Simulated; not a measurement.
SrO, carrier doping

The parent structure is SrO in the rock salt structure (space group Fm-3m, No. 225; a = 5.195 Å).

Carriers are added at fixed cell with a uniform background; the Fermi–Dirac width is that of 300 K.

Levels (PAW): PBE (420 eV, spin-orbit coupling left out); PBEsol (420 eV, spin-orbit coupling left out).

The base cell above is that of PBE; each level relaxes its own structures.

Notes on the quantities. Fermi level from band edge: Fermi level relative to the doped band's edge (positive inside the band; to 0.05 eV).

```json
[
 {"case": "electrons 7.0×10^20 cm⁻³", "Fermi level from band edge, PBE": "+0.25 eV", "Fermi level from band edge, PBEsol": "[?]"},
 {"case": "electrons 2.0×10^21 cm⁻³", "Fermi level from band edge, PBE": "+0.45 eV", "Fermi level from band edge, PBEsol": "+0.45 eV"},
 {"case": "electrons 3.0×10^21 cm⁻³", "Fermi level from band edge, PBE": "+0.60 eV", "Fermi level from band edge, PBEsol": "[?]"},
 {"case": "electrons 5.0×10^21 cm⁻³", "Fermi level from band edge, PBE": "+0.80 eV", "Fermi level from band edge, PBEsol": "[?]"},
 {"case": "holes 7.0×10^20 cm⁻³", "Fermi level from band edge, PBE": "+0.05 eV", "Fermi level from band edge, PBEsol": "+0.05 eV"},
 {"case": "holes 2.0×10^21 cm⁻³", "Fermi level from band edge, PBE": "+0.10 eV", "Fermi level from band edge, PBEsol": "[?]"},
 {"case": "holes 3.0×10^21 cm⁻³", "Fermi level from band edge, PBE": "+0.10 eV", "Fermi level from band edge, PBEsol": "+0.10 eV"},
 {"case": "holes 5.0×10^21 cm⁻³", "Fermi level from band edge, PBE": "+0.15 eV", "Fermi level from band edge, PBEsol": "+0.10 eV"}
]
```

### Question
Complete the table.

### Answer

- electrons 7.0×10^20 cm⁻³, Fermi level from band edge, PBEsol: +0.25 eV
- electrons 3.0×10^21 cm⁻³, Fermi level from band edge, PBEsol: +0.60 eV
- electrons 5.0×10^21 cm⁻³, Fermi level from band edge, PBEsol: +0.85 eV
- holes 2.0×10^21 cm⁻³, Fermi level from band edge, PBEsol: +0.10 eV

The two levels differ by at most about 0.05 eV. Near ties aside, they put the cases in the same order.

Carriers are added with a uniform compensating background; total energy and stress of such cells depend on the potential's zero and are not compared; many-body gap narrowing is missing at this level. Stability against distortions was not tested.
